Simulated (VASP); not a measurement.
# NaI: band gap against strain

NaI (rock salt, Fm-3m, 34.539 Å³/atom and stress up to 0.10 GPa in the relaxed cell, cube axes along x, y and z) under an equal strain ε along x and y, with z held. PBE in VASP (plane waves, PAW), 480 eV, 8×8×8 Γ-centred mesh, Gaussian smearing 0.05 eV; ions are relaxed, or left where forces stay under 0.02 eV/Å, within the symmetry of each cell. Gaps are the smallest on the run's k-mesh, which can miss an edge that lies off it, without spin-orbit coupling; in all rows the valence edge lies at Γ and the conduction edge at Γ.

Here s stands for strain and Eg for gap.

```
strain (%)  gap (eV)
----------  --------
0.00           3.591
0.50           3.564
1.00           3.537
1.50           3.511
3.00               ?
```

Taking a straight line for Eg over the 4 complete rows: Means: s 0.75000, Eg 3.5507. About the means, the sum of products is -0.066750 and the sum of squares of s is 1.2500; the slope is their ratio. Least squares gives Eg = 3.5908 - 0.05340·s. Residuals (row less fit): 0.0002, -0.0001, -0.0004, 0.0003; standard error 0.0004 (degrees of freedom: 2). Over these rows the gap moves by -5.34 ± 0.03 eV per unit strain.

Q: Estimate the missing Eg (s = 3.00); what did the run itself give?

A: Eg = 3.5908 - 0.05340 × 3.0 = 3.4306 eV. The calculation gives 3.436 eV, 0.0054 eV above the prediction (3.5 % of the range of Eg in the table). The row lies outside the fitted rows, so this is an extrapolation. The scatter of the fitted rows lies at the last printed digit.

A polynomial of degree 2 through the 6 other runs of the series gives 3.436 there, so most of the miss is curvature that the fit leaves out. Spin-orbit coupling is left out, which can shift this property for NaI. Rows are the converged runs of the series near zero and its far end, less any whose ions stayed unrelaxed beside relaxed ones; series whose fitted rows scatter by over a few per cent of the range, as at a crossing or softening among them, aren't shown in this form. Most that stay on the fit to the last digits aren't either.
